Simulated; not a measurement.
**MoPt2 (Immm, No. 71)**

All values below come from PBE-D3(BJ) (PAW).

Numerical settings: plane-wave cutoff 500 eV, no spin polarisation, scalar-relativistic PAW data made under PBE.

Cell: relaxed at this level.

For MoPt2 (Immm, No. 71), the volume per atom is 14.95 Å³/atom.

Note: the relaxation could not lower the start's symmetry, so the cell can be a saddle point above a distorted one.

Spin–orbit coupling is not included.
